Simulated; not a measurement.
An input (PBEsol (plane waves to 420 eV, PAW, no spin-orbit coupling)):

Input:
```yaml
crystal:
  lattice:
    - [3.8264083138, 0, 0]
    - [0, 3.8264083138, 0]
    - [1.9132041569, -1.9132041569, 2.7260738336]
  atoms:
    - { symbol: Ga, position: [0, 0, 0] }
    - { symbol: P, position: [0.75, 0.75, 0.5] }
basis: { ecutwfc: 420, ecutrho_ratio: 4, xc_grid: 2, fft_grid_basis: typed }
kpoints: { mp_grid: { grid: [11, 11, 11] } }
hamiltonian:
  xc: pbesol
  dispersion: none
  pseudopotentials: { kind: paw }
scf: { occupations: { method: fermi_dirac, width: 0.05 } }
relax: { f_tol: 0.005, max_steps: 50, cell: { stress_tol: 0.01, fix: [a, b, gamma] } }
output: { forces: true, stress: true }
checkpoint: { write: state.ck, write_every: 1000 }
```

Q: Which symmetry and how many k-points will the program report, and about how many plane waves at Γ?

A: Space group I-4m2 (ITA 119) with 8 operations, k-points 126 of 1331, and 749 plane waves at Γ.

Q: And the final pressure?

A: 0.48 GPa (compression positive).

The cells carry an imposed strain or load. No phonon test of stability was made. The cell was made from GaP in the zinc blende structure (space group F-43m, No. 216) by this change: biaxial strain −0.50 %, plane normal [001], relaxed out of plane.
